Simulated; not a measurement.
Starting structure for H2S on the (0001) surface of beta Si3N4 (outer Si closed by NH2 and outer N by H; a constructed slab, bottom: 4 N + 3 Si), one in a cell of 51 Å², started at the site 'hollow H-H-H'.

Host crystal: beta Si3N4, with a band gap (PBE, scalar-relativistic without spin-orbit coupling).

```yaml
crystal:
  lattice:
    - [7.66371, 0.00000, 0.00000]
    - [-3.83185, 6.63697, 0.00000]
    - [0.00000, 0.00000, 27.50000]
  atoms:
    - { symbol: N, position: [0.02930, 0.69225, 0.42186] }
    - { symbol: N, position: [0.30979, 0.33713, 0.42186] }
    - { symbol: N, position: [0.66490, 0.97277, 0.42186] }
    - { symbol: N, position: [0.66800, 0.33405, 0.41242] }
    - { symbol: Si, position: [0.40849, 0.17861, 0.41826] }
    - { symbol: Si, position: [0.77208, 0.59356, 0.41826] }
    - { symbol: Si, position: [0.82344, 0.22999, 0.41826] }
    - { symbol: N, position: [0.33467, 0.66739, 0.47095] }
    - { symbol: N, position: [0.33044, 0.03787, 0.47169] }
    - { symbol: N, position: [0.70938, 0.67161, 0.47169] }
    - { symbol: N, position: [0.96419, 0.29271, 0.47169] }
    - { symbol: Si, position: [0.18117, 0.77606, 0.47285] }
    - { symbol: Si, position: [0.22600, 0.40521, 0.47285] }
    - { symbol: Si, position: [0.59685, 0.82089, 0.47285] }
    - { symbol: N, position: [0.03848, 0.70873, 0.52650] }
    - { symbol: N, position: [0.29329, 0.32983, 0.52651] }
    - { symbol: N, position: [0.67222, 0.96358, 0.52650] }
    - { symbol: N, position: [0.66800, 0.33406, 0.52724] }
    - { symbol: Si, position: [0.40582, 0.18054, 0.52535] }
    - { symbol: Si, position: [0.77668, 0.59624, 0.52534] }
    - { symbol: Si, position: [0.82151, 0.22539, 0.52535] }
    - { symbol: N, position: [0.33465, 0.66738, 0.58577] }
    - { symbol: N, position: [0.33771, 0.02867, 0.57634] }
    - { symbol: N, position: [0.69287, 0.66431, 0.57633] }
    - { symbol: N, position: [0.97337, 0.30914, 0.57635] }
    - { symbol: Si, position: [0.17921, 0.77145, 0.57993] }
    - { symbol: Si, position: [0.23059, 0.40788, 0.57994] }
    - { symbol: Si, position: [0.59415, 0.82282, 0.57993] }
    - { symbol: H, position: [0.07817, 0.62237, 0.39805] }
    - { symbol: H, position: [0.37965, 0.45587, 0.39805] }
    - { symbol: H, position: [0.54616, 0.92392, 0.39806] }
    - { symbol: N, position: [0.34012, 0.02504, 0.36702] }
    - { symbol: H, position: [0.39669, 0.09869, 0.33505] }
    - { symbol: H, position: [0.19203, 0.91789, 0.36402] }
    - { symbol: N, position: [0.68690, 0.66200, 0.36703] }
    - { symbol: H, position: [0.70417, 0.60562, 0.33505] }
    - { symbol: H, position: [0.72783, 0.81010, 0.36406] }
    - { symbol: N, position: [0.97703, 0.31512, 0.36703] }
    - { symbol: H, position: [0.90336, 0.29778, 0.33505] }
    - { symbol: H, position: [0.08422, 0.27421, 0.36407] }
    - { symbol: H, position: [0.45639, 0.07756, 0.60016] }
    - { symbol: H, position: [0.62299, 0.54557, 0.60014] }
    - { symbol: H, position: [0.92453, 0.37902, 0.60016] }
    - { symbol: N, position: [0.02560, 0.68624, 0.63117] }
    - { symbol: H, position: [0.91843, 0.72717, 0.63413] }
    - { symbol: H, position: [0.09929, 0.70356, 0.66314] }
    - { symbol: N, position: [0.31586, 0.33962, 0.63118] }
    - { symbol: H, position: [0.27483, 0.19153, 0.63424] }
    - { symbol: H, position: [0.29901, 0.39646, 0.66313] }
    - { symbol: N, position: [0.66252, 0.97636, 0.63117] }
    - { symbol: H, position: [0.81061, 0.08351, 0.63416] }
    - { symbol: H, position: [0.60608, 0.90264, 0.66314] }
    - { symbol: S, position: [0.14170, 0.93979, 0.72350] }
    - { symbol: H, position: [0.33613, 0.08594, 0.72714] }
    - { symbol: H, position: [0.18998, 0.79363, 0.72714] }
```

The numbers are results of PBE with D3(BJ) dispersion (plane waves to 420 eV, PAW), not measurements.

Slab: 55 atoms, 9.0 Å thick at the start with caps and adatoms under the adsorbate (thin: gaps and levels are the slab's own); k 3x3x1, smearing 0.01 eV, dipole-corrected; 26 atoms held, the rest relaxed; no symmetry held; no spin, no spin-orbit, no U. Held atoms (counted from 1): 1, 2, 3, 4, 5, 6, 7, 8, 9, 10, 11, 12, 13, 14, 29, 30, 31, 32, 33, 34, 35, 36, 37, 38, 39, 40.

Q: Which atoms move most when this structure relaxes, how far, and what energy is gained?

A: the energy falls by 0.42 eV. At the end no host atom lies within bonding distance. In D3-corrected PBE it is, or lies within 0.03 eV of, the lowest of the starts that converged. Moves over a fifth of the largest (Å, atoms counted from 1):

| atom | Δx | Δy | Δz |
|---|---|---|---|
| H54 | 1.56 | -0.16 | -1.32 |
| S53 | 1.60 | 0.96 | -0.18 |
| H55 | 1.34 | 1.06 | 0.49 |
| H52 | 0.50 | -0.09 | -0.06 |

Path of the relaxation:

```csv
step,E − E_final (eV),largest force component (eV/Å)
1,0.421,0.522
4,0.195,0.137
7,0.152,0.502
10,0.092,0.262
13,0.040,0.135
17,0.007,0.039
21,0.001,0.050
24,0.000,0.015
```
